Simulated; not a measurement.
We consider L1₂ (Cu3Au-type) Pt3Co, described by PBE (PAW).

Settings: plane-wave cutoff 520 eV, 14×14×14 k mesh, Fermi–Dirac smearing 0.05 eV, spin-polarised with parallel moments, scalar-relativistic PAW data made under PBE.

The cell is scaled about its equilibrium volume:

```tsv
V (Å³/atom)	P (GPa)	moment (μB per cell of 4 atoms)
13.778	16.56	2.71
14.071	10.32	2.77
14.365	4.82	2.83
14.658	-0.03	2.90
14.951	-4.30	2.96
15.244	-8.07	3.01
15.537	-11.39	3.06
```
